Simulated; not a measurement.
## C on the 1x1 (100) surface of rock-salt TiC (cut with top plane C + Ti), one in a 1x1 cell, started at the site 'top C'

Host crystal: rock-salt TiC, a metal or without a clear band gap (PBE).

Computed with PBE (plane waves to 420 eV, PAW).

Slab: 9 atoms, 6.6 Å thick at the start under the adsorbate (thin: gaps and levels are the slab's own); k 10x10x1, smearing 0.1 eV, dipole-corrected; 4 atoms held, the rest relaxed; held to the start's symmetry, so lower structures may exist; spin-polarised, no spin-orbit, no U, no dispersion correction. The starting moment vanished. At the end it is bonded to C + 4 Ti. In PBE it is, or lies within 0.03 eV of, the lowest of the starts that converged.

- energy of the end state, in which the adsorbate paired with a surface C atom, against an atom of graphite: 2.16 eV
- work function of the top face: 7.55 eV
- change of the work function: 3.10 eV
- change of the step from the bottom to the top vacuum level, against the clean slab: 2.98 eV
- energy released by relaxation: 0.74 eV
- height of the binding atom over the mean of the host atoms within 0.3 Å of the top one: 1.300 Å
- magnetic moment of the cell: 0.00 μB
- largest move of a host atom: 0.12 Å
- cost: about 4 core-minutes (a rough figure)

A negative adsorption energy means that the adsorbate is more stable on the surface than in its reference.
